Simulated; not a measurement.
A structure of Sc-slab on GaN-ML (a run towards one local minimum of the spacing) (facing Sc atop N, held by symmetry; GaN-ML a predicted or substrate-bound sheet, here free; layers strained to one cell) off equilibrium:

```yaml
crystal:
  lattice:
    - [3.20705, 0.00000, 0.00000]
    - [-1.60352, 2.77738, 0.00000]
    - [0.00000, 0.00000, 28.75000]
  atoms:
    - { symbol: Ga, position: [0.33333, 0.66667, 0.31304] }
    - { symbol: N, position: [0.66666, 0.33333, 0.31304] }
    - { symbol: Sc, position: [0.66666, 0.33333, 0.42087] }
    - { symbol: Sc, position: [0.00000, 0.00000, 0.50957] }
    - { symbol: Sc, position: [0.66666, 0.33333, 0.59826] }
    - { symbol: Sc, position: [0.00000, 0.00000, 0.68696] }
```

The numbers are results of PBE+D3(BJ) (plane waves to 420 eV, PAW), not measurements. No spin–orbit coupling. Its k-point mesh 15×15×1, Fermi–Dirac width 0.05 eV. A dipole correction is on.

**Question.** What forces act on the atoms (eV/Å, in the order given)?

**Answer.** 
| atom | Fx | Fy | Fz |
|---|---|---|---|
| Ga1 | 0.000 | 0.000 | 0.583 |
| N2 | 0.000 | 0.000 | -0.015 |
| Sc3 | 0.000 | 0.000 | -0.595 |
| Sc4 | 0.000 | 0.000 | -0.074 |
| Sc5 | 0.000 | 0.000 | 0.119 |
| Sc6 | 0.000 | 0.000 | -0.018 |
